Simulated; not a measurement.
Start from TiAl (space group P4/mmm, No. 123; a = 2.824 Å, c = 4.075 Å; relaxed with 0.1 eV smearing). Axes: x, y, z lie along a, b, c of the conventional cell.

Calculations: DFT with PBE, PAW potentials and a 420 eV plane-wave cutoff, scalar-relativistic without spin-orbit coupling.

Base values:

| Property | Result |
|---|---|
| Shortest interatomic distance | 2.824 Å |

Perturbation: the cell is stretched by 2.50 % along x with no lateral relaxation, atoms relaxed at fixed cell.

Task: What does the calculation give for the energy relative to the base after the change?

Result: The energy rises by 5.9 meV/atom.

Task: What happens to the stress?

Result: The stress (xx, yy, zz, yz, xz, xy; compression positive) is (-4.5, -1.4, -2.0, 0.0, 0.0, 0.0) GPa.

Task: What does the calculation give for the shortest interatomic distance after the change?

Result: The shortest interatomic distance stays 2.824 Å.

The cells carry an imposed strain or load. Whether these cells are dynamically stable was not tested. The final runs are not spin-polarised.
